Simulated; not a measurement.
Consider CoAs (space group Pnma, No. 62; a = 5.238 Å, b = 3.428 Å, c = 5.725 Å; non-magnetic; a cell from a computed database, its experimental status unchecked).

Computed with Kohn–Sham DFT with the PBEsol functional, run with PAW and 420 eV plane waves, no spin-orbit coupling.

Before the change:

| Quantity | Value |
|---|---|
| Volume per atom | 12.85 Å³ |
| Band gap | zero |

Modification: cell and atoms relaxed at a pressure of 7.5 GPa.

Q: What happens to the volume per atom and band gap?

A: The volume per atom decreases by 0.49 Å³ (12.85 Å³ → 12.36 Å³); the band gap is still zero.

Load acts through the strain it causes; cell and atoms are relaxed under it. Whether these cells are dynamically stable was not tested. Competing high-pressure phases were not computed. Seeded moments were not kept for the base. The final runs are not spin-polarised.
